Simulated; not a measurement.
Take Ir in the fcc (Cu type) structure (space group Fm-3m, No. 225; relaxed with 0.1 eV smearing) as the base.

```yaml
crystal:
  lattice:
    - [0.00000, 1.91555, 1.91555]
    - [1.91555, 0.00000, 1.91555]
    - [1.91555, 1.91555, 0.00000]
  atoms:
    - { symbol: Ir, position: [0.00000, 0.00000, 0.00000] }
```

Cartesian axes are those of the cell as printed.

Level of theory: PBEsol, without spin-orbit coupling.

Strains are applied to the cell and any free atomic positions relax; under biaxial strain the out-of-plane vector relaxes too.

One change was made to it. Results:

| quantity | base | after |
|---|---|---|
| energy relative to the base (free energy F) | 0 meV/atom | +41 meV/atom |
| shortest interatomic distance | 270.9 pm | 264.1 pm |
| pressure (mean of the normal stresses, compression positive) | 0.0 GPa | 13.1 GPa |

What was done to the base?
A) biaxial strain −2.50 %, plane normal [001], relaxed out of plane
B) biaxial strain +2.00 %, plane normal [001], relaxed out of plane
C) biaxial strain −0.50 %, plane normal [001], relaxed out of plane
D) biaxial strain +1.00 %, plane normal [001], relaxed out of plane

A, biaxial strain −2.50 %, plane normal [001], relaxed out of plane. For comparison, the energy relative to the base in the other runs: biaxial strain +2.00 %, plane normal [001], relaxed out of plane gives +23 meV/atom; biaxial strain +1.00 %, plane normal [001], relaxed out of plane gives +5.9 meV/atom; biaxial strain −0.50 %, plane normal [001], relaxed out of plane gives +1.5 meV/atom.

Whether these cells are dynamically stable was not tested. All final runs are without spin polarisation.
